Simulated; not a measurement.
Bader charge (e) of the atoms of the slab's upper half, from the top down, for a constructed model of the (100) surface of fcc Ag, a pseudomorphic layer of In in the host's stacking (bottom of the slab: a bare face, its two planes held).

The numbers are results of PBE (plane waves to 420 eV, PAW), not measurements.

Set-up: 7 atoms, 12.5 Å thick at the start; mesh 13x13x1; 0.1 eV smearing; dipole correction on; 2 atoms held, the rest relaxed; start symmetry kept, larger cells not searched; no spin, no spin-orbit, no U. It is one candidate, not shown to be the stable structure of the face.

```tsv
atom	depth (Å)	Bader charge (e)
In7	0.00	0.12
Ag6	2.40	-0.12
Ag5	4.48	0.00
```
